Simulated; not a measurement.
Base system: SnS2 in the CdI2 type structure (space group P-3m1, No. 164; a = 3.6694 Å, c = 5.8062 Å; layered, stacked along the Cartesian z axis). Axes: x lies along a and z along c of the hexagonal cell.

All numbers come from Kohn–Sham DFT with the PBE-D3(BJ) functional, run with PAW and 420 eV plane waves, spin-orbit coupling left out.

Before the change:

| Property | Value |
|---|---|
| Band gap | 1.27 eV |
| Gap character | indirect, K–Γ (87 % along) → k = (0, 0.400, 1/3) in the run's primitive reciprocal basis |

The change: compressive biaxial strain of 1.95 % in the plane normal to [001], as in epitaxy on a mismatched substrate; the out-of-plane cell vector and the atoms relax.

Problem. What does the calculation give for the in-plane stress after the change?

Solution. The mean in-plane stress (compression positive) comes out as +3.1 GPa.

Problem. How does this affect the out-of-plane strain?

Solution. The out-of-plane strain is +1.65 %.

Problem. Predict the new band gap.

Solution. The band gap rises by 0.15 eV (1.27 eV → 1.42 eV).

Problem. Predict the new gap character.

Solution. The gap character becomes indirect, k = (0, 0.100, 0.167) in the run's primitive reciprocal basis → L–M (33 % along) (base: indirect, K–Γ (87 % along) → k = (0, 0.400, 1/3) in the run's primitive reciprocal basis).

The band edges were searched only on the 10×10×6 k-mesh and along the band path, so their positions are good to about one mesh step; the conduction-band edge moves by no more than that.

Stability against distortions was not tested.
